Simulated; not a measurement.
## Response to strain in WC

Take WC (space group P-6m2, No. 187; relaxed with 0.1 eV smearing) as the base.

```
WC
1.0
    2.92246     0.00000     0.00000
   -1.46123     2.53092     0.00000
    0.00000     0.00000     2.84619
W C
1 1
Direct
  0.00000   0.00000   0.00000
  0.33333   0.66667   0.50000
```

Cartesian axes are those of the cell as printed.

Strains are applied to the cell and any free atomic positions relax.

Computed with Kohn–Sham DFT with the PBE functional, run with PAW and 420 eV plane waves, no spin-orbit coupling.

Candidates:
(a) uniaxial strain ε_zz = +1.50 %
(b) uniaxial strain ε_zz = −0.50 %
(c) uniaxial strain ε_zz = −2.00 %
(d) uniaxial strain ε_zz = −1.00 %

Notes on the quantities. energy relative to the base: free energy F.

Task: Order them by energy relative to the base, lowest first.

Result: (b) uniaxial strain ε_zz = −0.50 % (+0.8 meV/atom), (d) uniaxial strain ε_zz = −1.00 % (+3.2 meV/atom), (a) uniaxial strain ε_zz = +1.50 % (+6.7 meV/atom), (c) uniaxial strain ε_zz = −2.00 % (+13 meV/atom)

Whether these cells are dynamically stable was not tested. The final runs are not spin-polarised.
